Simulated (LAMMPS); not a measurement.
Consider a symmetric tilt boundary about [1-10] in Cu (fcc), boundary plane (7 7 10) of one grain on (-7 -7 10) of the other (0 K).

Computed with classical force field (static), pair style eam/alloy, file CuNi.eam.alloy, run in LAMMPS.

```
Item                                                   Value
------------------------------------  ----------------------
boundary energy (lowest found)                    0.644 J/m²
excess volume                                         0.10 Å
Σ                                                         99
rotation about the axis                              89.42 °
disorientation (full cubic symmetry)                 62.64 °
largest excess energy of an atom                     0.16 eV
lattice constant at 0 K                              3.615 Å
cost                                  roughly 3 core-minutes
```

Potential: file CuNi.eam.alloy of the LAMMPS distribution; its header cites Onat and Durukanoglu, J Phys Cond Matt, 26, 035404 (2014).
